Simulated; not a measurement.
**Ag, response to strain**

Take Ag in the fcc (Cu type) structure (space group Fm-3m, No. 225; a = 4.104 Å; relaxed with 0.1 eV smearing) as the base.

Strains are applied to the cell and any free atomic positions relax.

Method: r2SCAN (PAW, no SOC).

Candidates:
(a) isotropic strain −2.00 %
(b) isotropic strain −1.00 %
(c) isotropic strain −2.50 %
(d) isotropic strain −3.00 %

Notes on the quantities. energy relative to the base: free energy F.

### Question
Order them by energy relative to the base, highest first.

### Answer
(d) isotropic strain −3.00 % (+52 meV/atom), (c) isotropic strain −2.50 % (+35 meV/atom), (a) isotropic strain −2.00 % (+22 meV/atom), (b) isotropic strain −1.00 % (+5.2 meV/atom)

Stability against distortions was not tested.
